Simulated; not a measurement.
What tensor shear ε_xz = +0.86 % does to Zr

Consider Zr in the hcp (Mg type) structure (space group P6_3/mmc, No. 194; a = 3.230 Å, c = 5.179 Å; relaxed with 0.1 eV smearing). Axes: x lies along a and z along c of the hexagonal cell.

Perturbation: a pure shear with ε_xz = ε_zx = 0.0086; the atoms relax in the strained cell.

Computed with PBE, PAW, 420 eV (no spin-orbit coupling). Γ-centred 21×21×11 mesh, Fermi–Dirac width 0.1 eV.

- Volume per atom = 23.40 Å³ (base 23.40 Å³)
- Shortest interatomic distance = 3.169 Å (base 3.191 Å)
- Energy relative to the base (free energy F) = +0.5 meV/atom
- Band gap = zero (base zero)
- Stress (xx, yy, zz, yz, xz, xy; compression positive) = (0.0, 0.0, 0.0, 0.0, -0.4, 0.0) GPa

No phonon test of stability was made. The final runs are not spin-polarised.
